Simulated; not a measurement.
Take HgSe in the zinc blende structure (space group F-43m, No. 216; a = 6.1333 Å) as the base.

Structures relaxed with plane-wave PAW DFT at the PBEsol level (unnamed code 420 eV), no spin-orbit coupling.

Base:

Simulated powder pattern, Cu Kα, λ = 1.54184 Å (kinematic, ideal powder, no thermal factors, no anomalous dispersion; the 8 strongest lines at most, above 2 %, up to 2θ = 90°):

```tsv
2θ (°)	I/Imax (%)	hkl
25.15	100	(111)
29.12	16	(200)
41.65	68	(220)
49.28	50	(311)
60.37	11	(400)
66.44	21	(331)
76.02	24	(422)
81.56	16	(511)
```

After one change:

Simulated powder pattern, Cu Kα, λ = 1.54184 Å (kinematic, ideal powder, no thermal factors, no anomalous dispersion; the 8 strongest lines at most, above 2 %, up to 2θ = 90°):

| 2θ (°) | I/Imax (%) |
|---|---|
| 26.77 | 100 |
| 31.00 | 16 |
| 44.42 | 66 |
| 52.62 | 48 |
| 64.62 | 11 |
| 71.25 | 20 |
| 81.79 | 23 |
| 87.95 | 16 |

Q: What was done to the base?
A. pressure 50 GPa
B. pressure 3 GPa
C. pressure 15 GPa
D. pressure 7 GPa

A: C, pressure 15 GPa. Its volume per atom is 24.00 Å³ against 28.84 Å³, and its space group is F-43m (No. 216).

The mesh was chosen for an insulator and is coarse for the gapless case. Load acts through the strain it causes; cell and atoms are relaxed under it. Stability against distortions was not tested. Tetrahedral semiconductors of this kind turn to denser phases somewhere between about 1 and 50 GPa; those were not computed, so compressed cells here can lie past the real transition. The final runs are not spin-polarised.
